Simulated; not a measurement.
A structure of WS2 on HfS2 (HfS2 octahedral (1T); WS2 trigonal-prismatic (1H); layers strained to one cell) off equilibrium:

```
CELL_PARAMETERS angstrom
      6.26610     0.00000     0.00000
     -3.13305     5.42660     0.00000
      0.00000     0.00000    27.24000
ATOMIC_POSITIONS crystal
  S  0.33333 0.00000 0.33040
  S  0.66667 0.66667 0.33040
  S  0.00000 0.33333 0.33040
  Hf 0.00000 0.00000 0.38363
  Hf 0.33333 0.66667 0.38363
  Hf 0.66667 0.33333 0.38363
  S  0.33333 0.33333 0.43686
  S  0.66667 0.00000 0.43686
  S  0.00000 0.66667 0.43686
  S  0.00000 0.00000 0.55433
  S  0.00000 0.50000 0.55433
  S  0.50000 0.00000 0.55433
  S  0.50000 0.50000 0.55433
  W  0.16667 0.83333 0.61197
  W  0.16667 0.33333 0.61197
  W  0.66667 0.83333 0.61197
  W  0.66667 0.33333 0.61197
  S  0.00000 0.00000 0.66960
  S  0.00000 0.50000 0.66960
  S  0.50000 0.00000 0.66960
  S  0.50000 0.50000 0.66960
```

These are PBE+D3(BJ) (plane waves to 420 eV, PAW) values and carry that method's errors. No spin–orbit coupling. Its k-point mesh 6×6×1, Fermi–Dirac width 0.01 eV. A dipole correction is on.

Task: What forces act on the atoms (eV/Å, in the order given)?

Result: 
| atom | Fx | Fy | Fz |
|---|---|---|---|
| S1 | 0.003 | -0.002 | -0.059 |
| S2 | -0.003 | -0.002 | -0.059 |
| S3 | 0.000 | 0.003 | -0.059 |
| Hf4 | 0.000 | 0.000 | 0.037 |
| Hf5 | 0.000 | 0.000 | 0.043 |
| Hf6 | 0.000 | 0.000 | 0.057 |
| S7 | -0.017 | -0.027 | 0.022 |
| S8 | 0.032 | -0.001 | 0.022 |
| S9 | -0.015 | 0.028 | 0.022 |
| S10 | 0.000 | 0.000 | -0.352 |
| S11 | 0.036 | -0.047 | -0.256 |
| S12 | -0.059 | -0.008 | -0.256 |
| S13 | 0.022 | 0.055 | -0.256 |
| W14 | -0.005 | -0.012 | -0.039 |
| W15 | 0.013 | 0.001 | -0.039 |
| W16 | -0.008 | 0.011 | -0.039 |
| W17 | 0.000 | 0.000 | -0.050 |
| S18 | 0.000 | 0.000 | 0.312 |
| S19 | 0.000 | -0.002 | 0.316 |
| S20 | -0.001 | 0.001 | 0.316 |
| S21 | 0.002 | 0.001 | 0.316 |
